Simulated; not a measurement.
Start from MoSi$_{2}$ (space group I4/mmm, No. 139; a = 3.217 Å, c = 7.873 Å).

(Cell as relaxed with PBE.)

Levels (PAW, earlier PAW set): PBE (420 eV, no SOC); PBEsol (420 eV, without spin-orbit coupling).

Each level relaxes its own structure.

```csv
base,PBE,PBEsol
volume per atom,13.58 Å³,13.27 Å³
lattice parameter a,3.217 Å,3.190 Å
band gap,zero,zero
```

It is then changed as follows: full substitution Si → Ge; the structure is relaxed again.

| quantity | PBE | PBEsol |
|---|---|---|
| c/a ratio | 2.484 | (withheld) |
| shortest interatomic distance | 2.681 Å | (withheld) |

**Question.** Predict the PBEsol column.

**Answer.** 
- c/a ratio, PBEsol: 2.483
- shortest interatomic distance, PBEsol: 2.655 Å

PBE's shortest interatomic distance lies 0.026 Å above PBEsol's (1.0 %). Neither level is exact; PBEsol is the comparison here, not a measurement.

No phonon test of stability was made. For MoGe2 in this form, whether it has been made was not checked. All final runs are without spin polarisation.
